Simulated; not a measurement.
The parent structure is ZrN in the rock salt structure (space group Fm-3m, No. 225; relaxed with 0.1 eV smearing).

```yaml
crystal:
  lattice:
    - [0.00000, 2.29322, 2.29322]
    - [2.29322, 0.00000, 2.29322]
    - [2.29322, 2.29322, 0.00000]
  atoms:
    - { symbol: N, position: [0.00000, 0.00000, 0.00000] }
    - { symbol: Zr, position: [0.50000, 0.50000, 0.50000] }
```

Cartesian axes are those of the cell as printed.

All numbers come from r2SCAN, spin-orbit coupling left out.

Strains are applied to the cell and any free atomic positions relax.

One change was made to it. Results:

| quantity | base | after |
|---|---|---|
| shortest interatomic distance | 2.293 Å | 2.290 Å |
| energy relative to the base (free energy F) | 0 meV/atom | +0.1 meV/atom |

Problem. What was done to the base?
(A) strain tensor (xx, yy, zz, yz, xz, xy) = (+0.55, −1.08, +0.08, −1.56, −0.49, +1.13) %
(B) uniaxial strain ε_yy = −0.16 %
(C) uniaxial strain ε_xx = −2.70 %

Solution. B, uniaxial strain ε_yy = −0.16 %. For comparison, the energy relative to the base in the other runs: strain tensor (xx, yy, zz, yz, xz, xy) = (+0.55, −1.08, +0.08, −1.56, −0.49, +1.13) % gives +10 meV/atom; uniaxial strain ε_xx = −2.70 % gives +17 meV/atom.

No phonon test of stability was made. All final runs are without spin polarisation. An odd electron count without spin: ZrN.
